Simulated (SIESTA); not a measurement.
# SIESTA on Ti₂H (P1, 6 atoms in the cell)

The first run did not converge. Several remedies were tried. Method: DFT, GGA PBEsol, numerical atomic orbitals DZP, PseudoDojo PBEsol standard norm-conserving potentials (rewritten from UPF to PSML).

The input file:

```
# files in the folder: Ti.psml H.psml (PseudoDojo PBEsol standard)
SystemName  Ti2H
SystemLabel siesta

NumberOfAtoms                6
NumberOfSpecies              2
%block ChemicalSpeciesLabel
  1 22 Ti
  2 1 H
%endblock ChemicalSpeciesLabel
LatticeConstant              1.0 Ang
%block LatticeVectors
     4.229200000    0.000000000    0.000000000
     0.000000000    4.229200000    0.000000000
     0.000000000    0.000000000    4.229200000
%endblock LatticeVectors
AtomicCoordinatesFormat      Fractional
%block AtomicCoordinatesAndAtomicSpecies
     0.254998000    0.748479000    0.254233000  1
     0.747711000    0.751995000    0.746842000  1
     0.743677000    0.254789000    0.251981000  1
     0.248890000    0.251347000    0.747581000  1
     0.001960000    0.002334000   -0.003967000  2
     0.502765000    0.491055000    0.503331000  2
%endblock AtomicCoordinatesAndAtomicSpecies

XC.functional                GGA
XC.authors                   PBEsol
PAO.BasisSize                DZP
PAO.EnergyShift              0.01 Ry
MeshCutoff                   400 Ry
%block kgrid.MonkhorstPack
    5   0   0  0.0
    0   5   0  0.0
    0   0   5  0.0
%endblock kgrid.MonkhorstPack
OccupationFunction           FD
ElectronicTemperature        100.0 meV

MaxSCFIterations             150
SCF.Mixer.Method             Broyden
SCF.Mixer.Weight             0.25
SCF.Mixer.History            6
SCF.DM.Tolerance             1.0E-05
Diag.ParallelOverK           true
WriteForces                  true
Charge.Mulliken              end
```

Output (repeated stretches shortened):

```
        iscf     Eharris(eV)        E_KS(eV)     FreeEng(eV)     dDmax    Ef(eV) dHmax(eV)
   scf:    1    -6440.009633    -6478.608366    -6478.737577  1.514378 -4.646205  7.320493
   scf:    2    -6486.803530    -6483.186120    -6483.342017  0.135655 -5.329380  3.618479
   scf:    3    -6483.920704    -6484.156679    -6484.353578  0.108679 -5.928257  2.178342
   scf:    4    -6484.402447    -6484.440358    -6484.636943  0.044350 -5.923438  0.366733
   scf:    5    -6484.441077    -6484.448367    -6484.641010  0.013217 -5.876271  0.272770
   [... 141 lines left out ...]
   scf:  147    -6484.452141    -6484.452141    -6484.645715  0.000061 -5.892393  0.001741
   scf:  148    -6484.452141    -6484.452141    -6484.645715  0.000065 -5.892394  0.001927
   scf:  149    -6484.452141    -6484.452141    -6484.645715  0.000067 -5.892393  0.001939
   scf:  150    -6484.452141    -6484.452141    -6484.645715  0.000066 -5.892394  0.001720
SCF_NOT_CONV: SCF did not converge in maximum number of steps (required).
SCF_NOT_CONV: SCF did not converge in maximum number of steps (required).
Geom step, scf iteration, dDmax, dHmax:    0   150      0.000066     0.000126
Geom step, scf iteration, dDmax, dHmax:    0   150      0.000066     0.000126

ABNORMAL_TERMINATION
ABNORMAL_TERMINATION
Stopping Program from Node:    0
Stopping Program from Node:    0
```

Question: Which changes of the SCF settings fix it?

Answer: A smaller mixing weight. Two separate runs converged, one with SCF.Mixer.Weight: 0.25 → 0.02 and one with SCF.Mixer.Weight: 0.25 → 0.1. Both also had MaxSCFIterations raised to 300, but needed only 25 and 20 iterations. Other remedies may work too.

```csv
change,ending,iterations,energy (eV/atom),net moment (μB/atom)
MaxSCFIterations: 150 → 300; SCF.Mixer.Weight: 0.25 → 0.2,not converged,300,–,–
MaxSCFIterations: 150 → 300; SCF.Mixer.Weight: 0.25 → 0.02,converged,25,-1080.7743,–
MaxSCFIterations: 150 → 300; SCF.Mixer.History: 6 → 2,not converged,300,–,–
MaxSCFIterations: 150 → 300; SCF.Mixer.Weight: 0.25 → 0.1,converged,20,-1080.7743,–
ElectronicTemperature: 100 meV → 200 meV,not converged,150,–,–
```

The starting cell comes from a database of computed structures (which also holds hypothetical and non-ambient phases and stackings), without a prior relaxation at this level. Its atoms were displaced at random from the sites of space group no. 224.
